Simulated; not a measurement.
## MgS: strain along the normal

MgS (rock salt, Fm-3m, 17.394 Å³/atom at rest) under an equal strain ε in the (111) plane with the normal axis free, as in a coherent film. PBEsol in a plane-wave DFT program (PAW, default set), 420 eV, 11×11×11 Γ-centred mesh, Fermi-Dirac smearing 0.05 eV; ions are relaxed within the symmetry of each cell.

Here s stands for strain and y for normal strain.

| strain (%) | normal strain (%) |
|---|---|
| -1.25 | 0.70 |
| -0.83 | 0.47 |
| -0.42 | 0.24 |
| 0.00 | 0.00 |
| 0.42 | -0.24 |
| 0.83 | -0.47 |
| 1.25 | -0.70 |
| 2.50 | ? |

The 7 complete rows are fitted with a straight line, y against s. Means: s 0, y 0.000. About the means, the sum of products is -2.7318 and the sum of squares of s is 4.8556; the slope is their ratio. Least squares gives y = 0.000 - 0.5626·s. Residuals (row less fit): -0.003, 0.003, 0.004, 0.000, -0.004, -0.003, 0.003; standard error 0.004 (degrees of freedom: 5). The slope, -0.56 ± 0.00, is the elastic response of the normal axis.

### Question
Estimate the missing y (s = 2.50); what did the run itself give?

### Answer
y = 0.000 - 0.5626 × 2.50 = -1.406%. The calculation gives -1.39%, 0.016% above the prediction (0.8 % of the range of y in the table). The row lies outside the fitted rows, so this is an extrapolation. The fitted rows scatter only by rounding.

Rows are the converged runs of the series near zero and its far end; series whose fitted rows scatter by over a few per cent of the range, as at a crossing or softening among them, aren't shown in this form. Most that stay on the fit to the last digits aren't either.
